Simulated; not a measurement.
The parent structure is Sb (space group R-3m, No. 166; a = 4.266 Å, c = 10.699 Å (hexagonal axes); relaxed with 0.1 eV smearing). Axes: x lies along a and z along c of the hexagonal cell.

Level of theory: PBEsol-D3(BJ) (plane waves to 420 eV, PAW, spin-orbit coupling left out), earlier PAW set.

Modification: the cell is compressed by 2.96 % along z with no lateral relaxation; the atoms relax in the strained cell.

Question: Predict the stress tensor and what it implies for the stiffness.

Answer: Stress of the strained cell less that of the base (GPa, compression positive):
```
    1.2     0.0     0.0
    0.0     1.2     0.0
    0.0     0.0     1.9
```

Then −Δσ_ii/ε with ε = -0.0296 gives secant stiffness values (nonlinear terms included at this strain): C33 ≈ 63 GPa, C13 ≈ 41 GPa and C23 ≈ 41 GPa.

As a check, the harmonic strain energy −½ V₀ Δσ:ε is 4.8 meV/atom; the computed energy rise is 4.8 meV/atom.

Whether these cells are dynamically stable was not tested.

The program is a first-principles code.
